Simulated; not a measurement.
# Response to strain and stress in hypothetical rock salt ZnSe

The parent structure is ZnSe in the rock salt structure (space group Fm-3m, No. 225; a hypothetical phase, not in the database extracts checked; relaxed with 0.1 eV smearing).

```
CELL_PARAMETERS angstrom
      0.00000     2.63555     2.63555
      2.63555     0.00000     2.63555
      2.63555     2.63555     0.00000
ATOMIC_POSITIONS crystal
  Zn 0.00000 0.00000 0.00000
  Se 0.50000 0.50000 0.50000
```

Cartesian axes are those of the cell as printed.

Strains are applied to the cell and any free atomic positions relax; under biaxial strain the out-of-plane vector relaxes too; under stress the whole cell relaxes.

Calculations: PBEsol, scalar-relativistic without spin-orbit coupling.

Candidates:
(a) uniaxial stress, 5 GPa tension along x
(b) uniaxial strain ε_yy = +1.13 %
(c) isotropic strain −0.61 %
(d) biaxial strain −1.18 %, plane normal [110], relaxed out of plane
(e) biaxial strain +2.08 %, plane normal [001], relaxed out of plane

Notes on the quantities. energy relative to the base: free energy F.

### Question
Order them by energy relative to the base, highest first.

### Answer
(a) uniaxial stress, 5 GPa tension along x (+23 meV/atom), (e) biaxial strain +2.08 %, plane normal [001], relaxed out of plane (+6.8 meV/atom), (d) biaxial strain −1.18 %, plane normal [110], relaxed out of plane (+2.3 meV/atom), (c) isotropic strain −0.61 % (+1.6 meV/atom), (b) uniaxial strain ε_yy = +1.13 % (+1.0 meV/atom)

Beyond what the load breaks, stability against distortions was not tested. The base started in Pnma and relaxed to Fm-3m at this level. The final runs are not spin-polarised.
